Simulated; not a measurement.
A self-consistent single point of InI (Cm, 4 atoms in the cell) with the unnamed code

Method: LDA (PW92), default PAW files made with PBE (plane waves; the unnamed code).

The input file:

Unnamed-code input:
```yaml
crystal:
  lattice:
    - [2.417969, -6.400467, 0.000000]
    - [2.417969, 6.400467, 0.000000]
    - [0.000000, 0.000000, 4.809472]
  atoms:
    - { symbol: In, position: [0.396730, 0.603270, 0.260396] }
    - { symbol: In, position: [0.603270, 0.396730, 0.750000] }
    - { symbol: I, position: [0.146100, 0.853900, 0.250000] }
    - { symbol: I, position: [0.853900, 0.146100, 0.750000] }
basis:
  ecutwfc: 420.0
kpoints:
  mp_grid:
    grid: [4, 4, 3]
hamiltonian:
  xc: lda
  pseudopotentials:
    kind: paw
scf:
  occupations:
    method: fixed
output:
  forces: true
  eigenvalues: true
  stress: true
```

Output (repeated stretches shortened):

```
WARN dft: RAYON_NUM_THREADS=1 ignored (pool sized by the plan → 1); use --threads N
Pseudopotentials: kind: paw
Pseudopotential: In, paw, valence charge 13
Pseudopotential: I, paw, valence charge 17
Crystal: 4 atoms, lattice volume = 148.864 Å³
Basis set: ecut = 420 eV, 2881 PW (Γ)
Bands: 36, of which v1, the nominal top of the filled ones, is band 30 counted from 1 (29 counted from 0)
Symmetry: 2 space group operations
Space group: Cm (ITA 8), of the structure as read, at distance tolerance 5.3e-5 Å
k-points: 17 of 48 (time reversal used)
PAW frozen core: In, regenerated for the run's functional, and the local potential with it
PAW frozen core: I, regenerated for the run's functional, and the local potential with it
Initial density: superposition of atomic densities (neutral atoms: chi_scale 0, normalization atom), corrected by the library's trained network
Initial wavefunctions: pseudopotential atomic-orbital guess
Eigensolver: davidson
Functional: x = slater, c = lda
SCF iter   1: F=—  HF=-25627.601300 eV  |F-HF|=—  |Δ(HF+E_count)|=         —  Δρ=4.71e-3  dr2=2.03e-2  ethr=1.77e-3  ⟨swp⟩=5.5  Hψ=2118  notcnv=0  defer=64
all-band conjugate gradients solve this SCF's bands
preconditioner: auto → Resta (q_TF=auto, 2.345 Å⁻¹)
SCF iter   2: F=—  HF=-25627.589948 eV  |F-HF|=—  |Δ(HF+E_count)|=   1.14e-2  Δρ=2.25e-3  dr2=4.63e-3  ethr=3.38e-5  ⟨swp⟩=2.1  Hψ=1103  notcnv=0  defer=67
SCF iter   3: F=—  HF=-25627.588701 eV  |F-HF|=—  |Δ(HF+E_count)|=   1.25e-3  Δρ=4.14e-4  dr2=2.33e-4  ethr=7.71e-6  ⟨swp⟩=2.2  Hψ=963  notcnv=0  defer=68
SCF iter   4: F=—  HF=-25627.588639 eV  |F-HF|=—  |Δ(HF+E_count)|=   6.19e-5  Δρ=1.78e-4  dr2=5.32e-5  ethr=3.88e-7  ⟨swp⟩=2.0  Hψ=1096  notcnv=0  defer=67
SCF iter   5: F=—  HF=-25627.588645 eV  |F-HF|=—  |Δ(HF+E_count)|=   5.76e-6  Δρ=5.38e-5  dr2=4.02e-6  ethr=8.86e-8  ⟨swp⟩=2.0  Hψ=1096  notcnv=0  defer=57
SCF iter   6: F=—  HF=-25627.588643 eV  |F-HF|=—  |Δ(HF+E_count)|=   1.72e-6  Δρ=1.28e-5  dr2=2.58e-7  ethr=6.70e-9  ⟨swp⟩=2.0  Hψ=1096  notcnv=0  defer=59
SCF iter   7: F=-25627.588643 eV  HF=-25627.588643 eV  |F-HF|=2.59e-8  |Δ(HF+E_count)|=   2.19e-8  Δρ=5.13e-6  dr2=2.85e-8  ethr=1.67e-10  ⟨swp⟩=13.6  Hψ=3456  notcnv=0
SCF 1 converged in 7 iterations: F = -25627.588643 eV  dr2 = 2.85e-8
SCF converged after 7 iterations
Free energy (F): -25627.588643 eV
Harris-Foulkes:  -25627.588643 eV  (|F-HF|=2.59e-8)
Internal energy: -25627.588643 eV  (E = F + TS)
E sigma→0 (E₀):  -25627.588643 eV
Fermi energy:    5.774057 eV
--- Per-component energies (eV) ---
  E_band       = -900.622506
  E_kinetic    = 857.266640
  E_local      = -6413.361502  (includes V_loc(G=0)·N_el)
  E_nonlocal   = 566.400161
  E_hartree    = 2988.118249
  E_xc         = -681.911830
  E_vxc        = -458.966648  (∫ρ·V_xc dr)
  E_paw        = -17339.842724  (= ΣΔE_a)
  E_vpaw       = -1428.186355  (= ΣTr[D̂ρ^β])
  E_aug_tail   = 0.000160  (compensation charges beyond the density's cutoff)
  E_ewald      = -5606.389300
  E_core_change = 2.131503  (= ΣΔE_core)
  E_smearing   = -0.000000  (= −TS)
  E_closure    = 0.000000  (closes the sum)
  Σ components = -25627.588643   (vs F -25627.588643, Δ=0.00e0)
--- Forces (eV/Å), atoms counted from 1 ---
  atom   1  In     0.00000000     0.04505506    -0.01660137
  atom   2  In     0.00000000    -0.04587504     0.00974991
  atom   3  I      0.00000000     0.00830260    -0.00389357
  atom   4  I      0.00000000    -0.00748189     0.01074319
  max |Σ_I F_I| component: 1.84e-6 eV/Å
--- Stress (GPa, compression-positive) ---
       -2.213312       0.000000       0.000000
        0.000000      -2.076087       0.006474
        0.000000       0.006474      -2.098593
  P = ⅓ Tr σ = -2.1293 GPa (-21.293 kbar)
  The stress holds the Pulay correction. Without it, at fixed plane waves, as pw.x and ABINIT print it: P = -2.1542 GPa
--- Band table (eV; the first three rows and the last of 17) ---
  k-point 0: bands = ["-38.5878", "-38.5870", "-38.5861", "-38.5852", "-38.5840", "-38.5824", "-38.5822", "-38.5813", "-38.5806", "-38.5798", "-7.9377", "-7.9061", "-7.8698", "-7.8557", "-7.8393", "-7.8330", "-7.8315", "-7.8187", "-7.8150", [...]
  k-point 1: bands = ["-38.5878", "-38.5870", "-38.5861", "-38.5852", "-38.5840", "-38.5824", "-38.5822", "-38.5813", "-38.5806", "-38.5798", "-7.9002", "-7.8881", "-7.8714", "-7.8637", "-7.8567", "-7.8324", "-7.8230", "-7.8209", "-7.8130", [...]
  k-point 2: bands = ["-38.5878", "-38.5870", "-38.5860", "-38.5852", "-38.5841", "-38.5824", "-38.5821", "-38.5813", "-38.5806", "-38.5798", "-7.9190", "-7.9046", "-7.8666", "-7.8603", "-7.8430", "-7.8364", "-7.8296", "-7.8195", "-7.8144", [...]
  k-point 16: bands = ["-38.5878", "-38.5870", "-38.5860", "-38.5852", "-38.5840", "-38.5824", "-38.5821", "-38.5813", "-38.5806", "-38.5797", "-7.9004", "-7.8894", "-7.8612", "-7.8565", "-7.8529", "-7.8369", "-7.8261", "-7.8156", "-7.8132", [...]
```

The run converged in 7 iterations.

The starting cell comes from a database of computed structures (which also holds hypothetical and non-ambient phases and stackings), without a prior relaxation at this level. Its lattice was rescaled by up to half a per cent. One atom was moved a little off its site on purpose. Spin-orbit coupling is off. The unnamed code's pressure includes its estimate of the finite-basis (Pulay) stress.
